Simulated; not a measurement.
Subject: the energy of one form of C over another. The value is E(A) − E(B), in meV per atom.

A: C (P4₂/mmc), 6 atoms in the cell; this is a structure built by hand that this text hasn't matched to a measured one, k-point mesh 14×14×6 on the run's own vectors.
```xyz
6
Lattice="2.5951 0.0000 0.0000 0.0000 2.5951 0.0000 0.0000 0.0000 5.9869" Properties=species:S:1:pos:R:3 pbc="T T T"
C      0.0000     0.0000     4.4902
C      0.0000     0.0000     1.4967
C      1.2975     0.0000     5.3184
C      1.2975     0.0000     0.6685
C      0.0000     1.2975     2.3250
C      0.0000     1.2975     3.6619
```

B: C (graphite, P6₃/mmc), 4 atoms in the cell, k-point mesh 18×18×6 on the run's own vectors.
```
C
1.0
    2.46499     0.00000     0.00000
   -1.23250     2.13474     0.00000
    0.00000     0.00000     6.74191
C
4
Direct
  0.00000   0.00000   0.25000
  0.00000   0.00000   0.75000
  0.33333   0.66667   0.25000
  0.66667   0.33333   0.75000
```

Computed with an electronic-structure code (plane waves, PAW), the program's default PAW set, cutoff 420 eV, 500 eV for r2SCAN. The structures are at rest with PBE+D3(BJ); other levels are single points on them. Neutral cells; Fermi-Dirac smearing of at most 0.05 eV in the solids, energies taken to zero width. The lattices are those relaxed with PBE+D3(BJ), so at other levels the solids can be strained, which adds to the spread. A dispersion term (D3(BJ), or D4 for r2SCAN) was computed beside these levels and is taken off wherever the name lacks it. No zero-point or thermal terms. No structure search was made; lower ones may exist. No phonons were computed, so the higher form may be unstable once its symmetry is let go.

Problem. What value does r2SCAN give?

Solution. 598 meV/atom for A less B, so C (graphite, P6₃/mmc) (B) lies lower.

Problem. List the value at the remaining levels and say how far they part.

Solution. 
| Method | value (meV/atom) | less r2SCAN |
|---|---|---|
| PBE+D3(BJ) | 544 | -54 |
| r2SCAN+D4 | 584 | -14 |

The levels span 54 meV/atom, from PBE+D3(BJ) (544) to r2SCAN (598).

The program is a code for electronic structure.
